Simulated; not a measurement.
Starting geometry of a relaxation of a model of amorphous Si₂₄O₄₈H₂, as a machine-learned potential (CHGNet) and a short ab initio anneal left it, thermal displacements included (the thermostat lags, so the frame can be far hotter than the set 300 K). It is a model cell: composition and starting density were chosen by hand, and all elements were melted together. Formal charges leave 2 electrons over.

```
CELL_PARAMETERS angstrom
     10.34794     0.00000     0.00000
      0.00000    10.34794     0.00000
      0.00000     0.00000    10.34794
ATOMIC_POSITIONS crystal
  Si 0.90507 0.07128 0.24803
  Si 0.68632 0.09478 0.80583
  Si 0.65018 0.94991 0.33841
  Si 0.07764 0.40316 0.62149
  Si 0.36155 0.39905 0.70316
  Si 0.58709 0.75068 0.96330
  Si 0.45597 0.02826 0.95119
  Si 0.30728 0.58037 0.23979
  Si 0.95167 0.01006 0.94253
  Si 0.26907 0.43185 0.99550
  Si 0.27219 0.30079 0.24786
  Si 0.09586 0.15749 0.44528
  Si 0.54286 0.89724 0.60828
  Si 0.87579 0.75299 0.96802
  Si 0.21824 0.92063 0.59657
  Si 0.86448 0.62203 0.26360
  Si 0.59457 0.68499 0.25973
  Si 0.56379 0.61268 0.69415
  Si 0.81777 0.35561 0.15664
  Si 0.24063 0.12589 0.97120
  Si 0.57079 0.24308 0.28719
  Si 0.96252 0.46994 0.89122
  Si 0.61160 0.29704 0.59163
  Si 0.09402 0.67097 0.43843
  O  0.38005 0.92837 0.58367
  O  0.19682 0.19033 0.33596
  O  0.24815 0.29684 0.07232
  O  0.57606 0.83235 0.27342
  O  0.09064 0.10184 0.92602
  O  0.61800 0.96057 0.72460
  O  0.84695 0.05754 0.84567
  O  0.81695 0.96463 0.32493
  O  0.60864 0.30434 0.42268
  O  0.11970 0.46078 0.94975
  O  0.50184 0.87898 0.99662
  O  0.60501 0.10951 0.94761
  O  0.72883 0.78484 0.89964
  O  0.94194 0.62128 0.90759
  O  0.23483 0.44418 0.28969
  O  0.42842 0.30024 0.23359
  O  0.36656 0.10602 0.84222
  O  0.98343 0.42220 0.74127
  O  0.57987 0.74739 0.60934
  O  0.35043 0.06631 0.07378
  O  0.43674 0.52721 0.65010
  O  0.89058 0.47110 0.25446
  O  0.14208 0.80045 0.51038
  O  0.60125 0.66265 0.09763
  O  0.44723 0.28140 0.62943
  O  0.68060 0.31266 0.20261
  O  0.11912 0.55050 0.55577
  O  0.90438 0.02107 0.09405
  O  0.03601 0.04169 0.34419
  O  0.02497 0.29711 0.51082
  O  0.87058 0.38553 0.00896
  O  0.87583 0.70389 0.12592
  O  0.98186 0.85877 0.93803
  O  0.23075 0.89549 0.75381
  O  0.70844 0.53044 0.66240
  O  0.53470 0.63997 0.83747
  O  0.32167 0.54733 0.08839
  O  0.18877 0.66251 0.30893
  O  0.20637 0.38142 0.69788
  O  0.60609 0.08479 0.27069
  O  0.88358 0.22663 0.24413
  O  0.15464 0.07719 0.58343
  O  0.63862 0.96604 0.49401
  O  0.71806 0.62194 0.31771
  O  0.45579 0.61672 0.29524
  O  0.70551 0.20781 0.69179
  O  0.37649 0.40952 0.86557
  O  0.94737 0.67613 0.38400
  H  0.77814 0.52866 0.72060
  H  0.16016 0.91023 0.81003
```

Computed with PBE, scalar-relativistic without spin-orbit coupling (plane waves to 420 eV, PAW). Sampling: the zone centre alone; Fermi-Dirac width 0.02 eV; no spin polarisation. The cell may change its shape at fixed volume.

Cut-offs for bonds: Si-Si 2.60 Å, Si-O 2.00 Å, Si-H 1.70 Å, O-O 1.58 Å, O-H 1.16 Å, H-H 0.90 Å. Two cations that share two anions don't count as bonded, nor two that share one unless they lie closer than Si-Si 2.38 Å.

### Question
What does the relaxation do?

### Answer
The energy falls by 188 meV/atom in 32 steps, and the largest force component goes from 5.73 to 0.029 eV/Å. Self-consistency was reached. Stress components of up to 2.1 GPa stay. Mean coordination at one set of cut-offs (metal atoms count anions alone where O, N, F or Cl are present): Si 3.92 to 3.96, O 2.00 to 2.02, H 1.00 to 1.00. A later run seeded with moments lost them.

### Question
Which 6 atoms move most, and how (Å, apart from the cell's own change and a common shift)?

### Answer

```json
[
 {"atom": "H73", "dx": "-0.84", "dy": "-0.36", "dz": "-0.63"},
 {"atom": "H74", "dx": "-0.65", "dy": "-0.59", "dz": "-0.13"},
 {"atom": "O59", "dx": "-0.17", "dy": "0.56", "dz": "0.39"},
 {"atom": "O60", "dx": "-0.30", "dy": "0.62", "dz": "-0.04"},
 {"atom": "O32", "dx": "-0.29", "dy": "0.59", "dz": "0.13"},
 {"atom": "O67", "dx": "-0.59", "dy": "0.28", "dz": "-0.11"}
]
```
